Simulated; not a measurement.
**Response to strain in Ga2O3**

Base system: Ga2O3 (space group C2/m, No. 12).

```
CELL_PARAMETERS angstrom
      6.22762    -1.54173     0.00000
      6.22762     1.54173     0.00000
     -1.39233     0.00000     5.71032
ATOMIC_POSITIONS crystal
  Ga 0.08991 0.08991 0.79470
  Ga 0.91009 0.91009 0.20530
  Ga 0.65850 0.65850 0.31416
  Ga 0.34150 0.34150 0.68584
  O  0.16349 0.16349 0.10919
  O  0.83651 0.83651 0.89081
  O  0.17371 0.17371 0.56436
  O  0.82629 0.82629 0.43564
  O  0.49603 0.49603 0.25671
  O  0.50397 0.50397 0.74329
```

Cartesian axes are those of the cell as printed.

Strains are applied to the cell and any free atomic positions relax; under biaxial strain the out-of-plane vector relaxes too.

Calculations: unnamed code, PBE, PAW, cutoff 420 eV, without spin-orbit coupling.

Candidates:
(a) biaxial strain −1.11 %, plane normal [001], relaxed out of plane
(b) biaxial strain −4.81 %, plane normal [001], relaxed out of plane
(c) tensor shear ε_yz = +1.55 %

Base values:

The band gap is 2.01 eV.

Order them by band gap, lowest first.

(c) tensor shear ε_yz = +1.55 % (2.01 eV), (a) biaxial strain −1.11 %, plane normal [001], relaxed out of plane (2.11 eV), (b) biaxial strain −4.81 %, plane normal [001], relaxed out of plane (2.35 eV)

Gaps are Kohn–Sham eigenvalue differences; semilocal functionals usually give less than the measured gap. No phonon test of stability was made.
